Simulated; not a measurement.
Functionals compared on OH on the 1x1 (0001) surface of hexagonal WC (cut with top plane W), one in a 2x2 cell, started at the site 'over C at depth 1.4 Å', in the program (plane waves, PAW). The structure was relaxed with PBE; the other rows are single points on it, each with its references at the same level. Cutoff 420 eV (500 eV for r2SCAN).

Model: 30-atom slab, 8.4 Å thick at the start under the adsorbate (thin: gaps and levels are the slab's own), 6x6x1 mesh, Fermi-Dirac 0.1 eV, dipole correction, 12 atoms held, the rest relaxed; no symmetry held; no spin, no spin-orbit, no U, no dispersion correction. At the end it is bonded to 3 W. In PBE it is, or lies within 0.03 eV of, the lowest of the starts that converged. These notes are the PBE run's. Adsorption energies are against H2O(g) − ½ H2(g). A negative adsorption energy means that the adsorbate is more stable on the surface than in its reference.

| functional | adsorption energy (eV) | work function of the top face (eV) | change of the work function (eV) | rough cost of the single point |
|---|---|---|---|---|
| PBE | -1.23 | 2.88 | -2.02 | – |
| RPBE | -0.94 | 2.76 | -2.01 | about 10 core-minutes (a rough figure) |
| r2SCAN | -1.60 | 2.90 | -2.17 | very roughly 20 core-minutes |

The program is a code for electronic structure.
